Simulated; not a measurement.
**Mo: response to strain**

Base system: Mo in the bcc (W type) structure (space group Im-3m, No. 229; a = 3.161 Å; relaxed with 0.1 eV smearing). Axes: x, y, z lie along the cube axes.

Strains are applied to the cell and any free atomic positions relax.

Calculations: PBE (PAW, scalar-relativistic without spin-orbit coupling).

Notes on the quantities. pressure: mean of the normal stresses, compression positive; energy relative to the base: free energy F.

```json
[
 {"change": "base", "pressure": "0.0 GPa", "energy relative to the base": "0 meV/atom", "volume per atom": "15.79 Å³"},
 {"change": "uniaxial strain ε_zz = −2.00 %", "pressure": "5.5 GPa", "energy relative to the base": "+9.4 meV/atom", "volume per atom": "15.48 Å³"},
 {"change": "uniaxial strain ε_zz = −1.50 %", "pressure": "4.1 GPa", "energy relative to the base": "+5.3 meV/atom", "volume per atom": "15.56 Å³"},
 {"change": "uniaxial strain ε_zz = −0.50 %", "pressure": "1.3 GPa", "energy relative to the base": "+0.6 meV/atom", "volume per atom": "15.72 Å³"},
 {"change": "uniaxial strain ε_zz = +0.50 %", "pressure": "-1.3 GPa", "energy relative to the base": "+0.6 meV/atom", "volume per atom": "15.87 Å³"},
 {"change": "uniaxial strain ε_zz = +1.00 %", "pressure": "-2.5 GPa", "energy relative to the base": "+2.2 meV/atom", "volume per atom": "15.95 Å³"},
 {"change": "uniaxial strain ε_zz = +1.50 %", "pressure": "-3.7 GPa", "energy relative to the base": "+4.9 meV/atom", "volume per atom": "16.03 Å³"},
 {"change": "uniaxial strain ε_zz = +2.00 %", "pressure": "-4.9 GPa", "energy relative to the base": "+8.7 meV/atom", "volume per atom": "16.11 Å³"},
 {"change": "uniaxial strain ε_zz = +2.50 %", "pressure": "-6.0 GPa", "energy relative to the base": "+13 meV/atom", "volume per atom": "16.19 Å³"},
 {"change": "uniaxial strain ε_zz = +3.00 %", "pressure": "-7.1 GPa", "energy relative to the base": "+19 meV/atom", "volume per atom": "16.27 Å³"}
]
```

Whether these cells are dynamically stable was not tested. The final runs are not spin-polarised.
